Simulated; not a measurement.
An input (PBE, spin-orbit coupling left out, earlier PAW set):

Input:
```yaml
crystal:
  lattice:
    - [0, 3.4355367373, 3.4355367373]
    - [3.4355367373, 0, 3.4355367373]
    - [3.4355367373, 3.4355367373, 0]
  atoms:
    - { symbol: Mg, position: [0, 0, 0] }
    - { symbol: Mg, position: [0.25, 0.25, 0.25] }
basis: { ecutwfc: 420, ecutrho_ratio: 4, xc_grid: 2, fft_grid_basis: typed }
kpoints: { mp_grid: { grid: [12, 12, 12] } }
hamiltonian:
  xc: pbe
  dispersion: none
  pseudopotentials: { paw: { folder: ./paw }, kind: paw }
scf: { occupations: { method: fermi_dirac, width: 0.05 }, convergence: { dr2_threshold: 0.0000000002 } }
output: { forces: true, stress: true }
checkpoint: { write: state.ck, write_every: 1000 }
```

Question: Which symmetry and how many k-points will the program report, and about how many plane waves at Γ?

Answer: Space group Fd-3m (ITA 227) with 48 operations, k-points 72 of 1728, and 1591 plane waves at Γ.

No phonon test of stability was made. The cell was made from Si by this change: Si → Mg; the result is a hypothetical phase, not in the database extracts checked.
